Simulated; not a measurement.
## PbTe, thickness series

Take PbTe in the rock salt structure (space group Fm-3m, No. 225; a = 6.442 Å) as the base. Axes: x, y, z lie along the cube axes.

Free-standing slabs (2 atom(s) a layer) normal to the z axis with 15 Å of vacuum; in-plane cell held at bulk.

Level of theory: Kohn–Sham DFT with the PBEsol functional, run with PAW and 420 eV plane waves, spin-orbit coupling left out, earlier PAW set.

Base values:

| Item | Value |
|---|---|
| Band gap | 0.65 eV |

The aim is a band gap between 0.32 eV and 0.37 eV. Which of these changes reaches it?
A) 7 layers
B) 2 layers
C) 1 layer
D) 5 layers

C, 1 layer. It gives 0.35 eV; 5 layers gives 0.78 eV; 7 layers gives 0.74 eV; 2 layers gives 1.17 eV. Changes not listed may reach it too

The single layer was held flat by symmetry; buckling, which could change its gap, was not tried. Spin-orbit coupling, missing from these runs, is strong in Pb and Te and can shift such gaps by amounts comparable to the gaps themselves. Whether these cells are dynamically stable was not tested.
